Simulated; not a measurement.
**Rutile MgH2**

These are PBE (PAW) values and carry that method's errors.

Run with plane-wave cutoff 500 eV, 6×10×1 k mesh (along the axes of the cell as run), gaussian smearing 0.02 eV, scalar-relativistic PAW data made under PBE.

Cell: relaxed at this level.

- surface energy of the (100) face: 0.54 J/m²
- ionisation potential of the slab: 6.09 eV

The slab of 18 atoms is relaxed and unreconstructed.

Cost on a shared machine: around 4 core-minutes (rough).

The program is a code for electronic structure.
